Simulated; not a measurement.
A 53-atom cell of Al vacancy in CoAl (Pm-3m), charge 0, off equilibrium (a step of a relaxation). All values below come from PBE, PAW (plane waves to 420 eV). 4×4×4 shifted k-points, no spin polarisation. The relaxation began from host sites. No random moves were made, so the site's symmetry is held.

```
53
Lattice="8.556 0.000 0.000 0.000 8.556 0.000 0.000 0.000 8.556" Properties=species:S:1:pos:R:3 pbc="T T T"
Co     1.426     1.426     1.426
Al     0.000     0.000     2.852
Co     1.426     1.426     4.278
Al     0.000     0.000     5.704
Co     1.426     1.426     7.130
Al     0.000     2.852     0.000
Co     1.426     4.278     1.426
Al     0.000     2.852     2.852
Co     1.426     4.278     4.278
Al     0.000     2.852     5.704
Co     1.426     4.278     7.130
Al     0.000     5.704     0.000
Co     1.426     7.130     1.426
Al     0.000     5.704     2.852
Co     1.426     7.130     4.278
Al     0.000     5.704     5.704
Co     1.426     7.130     7.130
Al     2.852     0.000     0.000
Co     4.278     1.426     1.426
Al     2.852     0.000     2.852
Co     4.278     1.426     4.278
Al     2.852     0.000     5.704
Co     4.278     1.426     7.130
Al     2.852     2.852     0.000
Co     4.278     4.278     1.426
Al     2.852     2.852     2.852
Co     4.278     4.278     4.278
Al     2.852     2.852     5.704
Co     4.278     4.278     7.130
Al     2.852     5.704     0.000
Co     4.278     7.130     1.426
Al     2.852     5.704     2.852
Co     4.278     7.130     4.278
Al     2.852     5.704     5.704
Co     4.278     7.130     7.130
Al     5.704     0.000     0.000
Co     7.130     1.426     1.426
Al     5.704     0.000     2.852
Co     7.130     1.426     4.278
Al     5.704     0.000     5.704
Co     7.130     1.426     7.130
Al     5.704     2.852     0.000
Co     7.130     4.278     1.426
Al     5.704     2.852     2.852
Co     7.130     4.278     4.278
Al     5.704     2.852     5.704
Co     7.130     4.278     7.130
Al     5.704     5.704     0.000
Co     7.130     7.130     1.426
Al     5.704     5.704     2.852
Co     7.130     7.130     4.278
Al     5.704     5.704     5.704
Co     7.130     7.130     7.130
```

Question: Which atoms (counted from 1) feel the largest forces, and how much energy is released by the end of this relaxation?

Answer: 
| atom | Fx | Fy | Fz | size (eV/Å) |
|---|---|---|---|---|
| Al2 | 0.00 | 0.00 | -0.43 | 0.43 |
| Al4 | 0.00 | 0.00 | 0.43 | 0.43 |
| Al6 | 0.00 | -0.43 | 0.00 | 0.43 |
| Al12 | 0.00 | 0.43 | 0.00 | 0.43 |
| Al18 | -0.43 | 0.00 | 0.00 | 0.43 |
| Al36 | 0.43 | 0.00 | 0.00 | 0.43 |
Relaxation lowers the energy by 0.094 eV.
